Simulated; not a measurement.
Adsorption energy and surface dipole of H on the 1x1 (111) surface of fcc Au (the real clean face reconstructs), one in a 3x3 cell, started at the site 'hollow Au-Au-Au over Au at depth 4.8 Å', worked from the runs' numbers; total energies count from the potentials' own zero.

Computed with PBE (plane waves to 420 eV, PAW).

Model: 37-atom slab, 7.2 Å thick at the start under the adsorbate (thin: gaps and levels are the slab's own), 4x4x1 mesh, Fermi-Dirac 0.1 eV, dipole correction, 18 atoms held, the rest relaxed; symmetry of the start imposed; no spin, no spin-orbit, no U, no dispersion correction. At the end it is bonded to 3 Au. In PBE it is, or lies within 0.03 eV of, the lowest of the starts that converged.

```
quantity                                                             value
----------------------------------------------------------  --------------
slab with the adsorbate                                     -473385.209 eV
clean slab, same cell and mesh                              -473369.540 eV
reference, ½ H2(g)                                              -15.872 eV
area of the cell                                                  67.35 Å²
change of the step from the bottom to the top vacuum level       -0.024 eV
```

**Question.** What is the adsorption energy against this reference?

**Answer.** E(slab + adsorbate) − E(slab) − E(reference) = 0.20 eV, so in this state the adsorbate is less stable than in the reference, at a coverage of 1.48 a nm².
